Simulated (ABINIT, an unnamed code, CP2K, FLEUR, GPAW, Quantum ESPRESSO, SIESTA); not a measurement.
**Code comparison for CsI (P1, 2 atoms in the cell)**

Self-consistent single point, at a second geometry (lattice scaled by 0.98). First geometry:

```
CsI
1.0
    4.66521     0.00000     0.00000
    0.00000     4.66521     0.00000
    0.00000     0.00000     4.66521
Cs I
1 1
Direct
  0.99783   0.99633   0.99970
  0.50217   0.50367   0.50030
```

Shared settings, as the unnamed code writes them: kpoints.mp_grid.grid = 5 5 5; scf.occupations.method = fermi_dirac; scf.occupations.width = 0.05 eV. Potentials and cutoffs stand in the table.

```tsv
code	model	ΔF from the first geometry (meV/atom)	pressure (GPa)	largest force (eV/Å)	gap on the mesh (eV)	cutoff
unnamed code	PBE, default PAW files	6.4	0.71	0.030	3.922	default
SIESTA	GGA PBE, numerical atomic orbitals TZP, PseudoDojo PBE standard norm-conserving potentials (rewritten from UPF to PSML)	7.5	0.76	0.040	3.740	grid 400 Ry
Quantum ESPRESSO	PBE, PseudoDojo standard norm-conserving (PBE) pseudopotentials	6.1	0.69	0.030	3.915	70 Ry
GPAW	PBE, GPAW PAW datasets PBE (gpaw-data 1.0.1)	7.0	0.75	0.031	3.927	600 eV
ABINIT	PBE, PAW (JTH v2.0 PBE PAW)	7.4	0.63	0.031	3.910	21 Ha
CP2K	PBE, GPW, DZVP-MOLOPT-SR-GTH basis, GTH-PBE potentials (GTH_POTENTIALS)	8.1	0.83	0.032	3.897	grid 500 Ry
FLEUR	PBE, all-electron FLAPW (FLEUR), scalar-relativistic valence	6.6	–	0.031	3.953	Kmax 3.8 1/bohr
```

A dash marks a value that a program does not give, or that is left out as unsure.

Gaps are read on the mesh.

On the unnamed code's run: spin-orbit coupling is off.

The spread over the programs that give each value: ΔF from the first geometry within 2.0 meV/atom; pressure within 0.20 GPa; largest force within 0.010 eV/Å; gap on the mesh within 0.213 eV.

SIESTA and CP2K use small atom-centred bases, whose incompleteness enters pressures, forces and empty levels differently from a plane-wave cutoff. FLEUR treats all electrons, but the usual bases taken here (sphere radii, linearisation, local orbitals, empty states) were not tested for convergence, so the values are no reference for the others. The unnamed code's pressure is given at a fixed set of plane waves, as the other plane-wave codes print theirs. In the gap, SIESTA (by 0.179) lies more than 0.12 eV from the median of the plane-wave programs.

The starting cell comes from a database of computed structures (which also holds hypothetical and non-ambient phases and stackings), without a prior relaxation at this level. Its atoms were displaced at random from the sites of space group no. 221. For this run, on top of that: lattice scaled by 0.98.

Left out of this page: Elk (failed or unconverged).

Keys are those of the unnamed code.
